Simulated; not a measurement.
# A computed series for Pd: response to strain

Base system: Pd in the fcc (Cu type) structure (space group Fm-3m, No. 225; a = 3.9455 Å; relaxed with 0.1 eV smearing). Axes: x, y, z lie along the cube axes.

Strains are applied to the cell and any free atomic positions relax.

Levels (PAW): PBE (420 eV, scalar-relativistic without spin-orbit coupling); r2SCAN (500 eV, no SOC); PBE+SOC (420 eV, with spin-orbit coupling).

Pressures by level, all at the geometries relaxed with PBE:

```tsv
case	PBE	r2SCAN	PBE+SOC
base	0.0 GPa	-4.6 GPa	0.1 GPa
isotropic strain +0.83 %	-3.9 GPa	…	-3.8 GPa
uniaxial strain ε_xx = −3.21 %	6.0 GPa	1.1 GPa	6.1 GPa
uniaxial strain ε_zz = +0.82 %	-1.3 GPa	…	-1.2 GPa
uniaxial strain ε_zz = +3.76 %	-5.5 GPa	…	-5.4 GPa
```

Task: What belongs in the blanks?

Result: 
- isotropic strain +0.83 %, r2SCAN: -8.2 GPa
- uniaxial strain ε_zz = +0.82 %, r2SCAN: -5.8 GPa
- uniaxial strain ε_zz = +3.76 %, r2SCAN: -9.7 GPa

Single points use the geometry relaxed with PBE. Their cutoffs differ, which shifts pressures a little. Differences between runs with and without spin-orbit coupling are approximate. No phonon test of stability was made. The runs without spin-orbit coupling are not spin-polarised. Pd lies near a magnetic instability that expansion can trigger; it was not tested. Pd has a high density of states at the Fermi level and may be magnetic at this level.
